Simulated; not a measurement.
The parent structure is V in the diamond structure (space group Fd-3m, No. 227; ferromagnetic; a hypothetical phase, not in the database extracts checked).

```xyz
2
Lattice="0.0000 2.6812 2.6812 2.6812 0.0000 2.6812 2.6812 2.6812 0.0000" Properties=species:S:1:pos:R:3 pbc="T T T"
V      4.0218     4.0218     4.0218
V      2.6812     2.6812     2.6812
```

The values are results of PBEsol, without spin-orbit coupling, not measurements.

Before the change:

- Lattice parameter a: 5.362 Å
- Band gap: zero
- Magnetic state: ferromagnetic

Now apply this change: the moments start antiparallel in the pattern ↑↓ in a 2-atom cell (no doubling), and the cell is relaxed again.

Starting cell:

```yaml
crystal:
  lattice:
    - [-2.68120, -2.68120, 0.00000]
    - [-2.68120, 0.00000, -2.68120]
    - [0.00000, -2.68120, -2.68120]
  atoms:
    - { symbol: V, position: [0.25000, 0.25000, 0.25000] }
    - { symbol: V, position: [0.50000, 0.50000, 0.50000] }
```

Signs of the starting moments, in the order of the atoms: + −.

**Question.** Estimate the effect on the lattice parameter a.

**Answer.** The lattice parameter a stays 5.362 Å, because the antiparallel order doesn't hold and the run ends in the same ferromagnetic state as before.

**Question.** Predict the new band gap.

**Answer.** The band gap is still zero.

**Question.** Predict the new magnetic state.

**Answer.** Ferromagnetic again: the antiparallel starting moments turn parallel during the run.

The magnetic state is the one reached from the starting moments; the real material's order can differ, and small cells can't hold many antiferromagnetic ones. No phonon test of stability was made. As the ↑↓ start didn't keep its order, these results say nothing about the lattice parameter of an antiferromagnetic state; such a solution may still exist.
